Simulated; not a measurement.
Cl on several surfaces, at the site that PBE finds strongest, against ½ Cl2(g): adsorption energy (eV) by functional, in the program (plane waves, PAW). All structures are PBE's; the other columns are single points with references at the same level. No spin-orbit coupling, Hubbard U or dispersion.

Host crystals: corundum, with a band gap; monoclinic HfO2, with a band gap; rock-salt MgO, with a band gap; 3C silicon carbide, with a band gap; anatase TiO2, with a band gap (PBE, scalar-relativistic without spin-orbit coupling).

```
system                                                                                PBE   RPBE  r2SCAN
----------------------------------------------------------------------------------  -----  -----  ------
corundum (0001) (cut with Al on top), top Al, 20 Å² an adsorbate                    -0.30  -0.32   -0.27
rock-salt MgO (100) (cut with Mg + O on top), bridge Mg-O, 36 Å² an adsorbate        0.16   0.22   -0.03
3C silicon carbide (110) (cut with C + Si on top), bridge C-Si, 54 Å² an adsorbate  -1.83  -1.71   -2.19
monoclinic HfO2 (100) (cut with 2 O on top), hollow O-O-O, 28 Å² an adsorbate       -0.01   0.15   -0.22
anatase TiO2 (101) (cut with O on top), top O #2, 40 Å² an adsorbate                 0.91   1.03    0.74
```

The rows are a random draw from the class, without slabs that broke up, higher cuts of a face and adsorbates that left their site. Mean shift from PBE over these rows: RPBE 0.09 eV (from -0.02 to 0.16, 5 rows); r2SCAN -0.18 eV (from -0.36 to 0.03, 5 rows).

The program is an electronic-structure code.
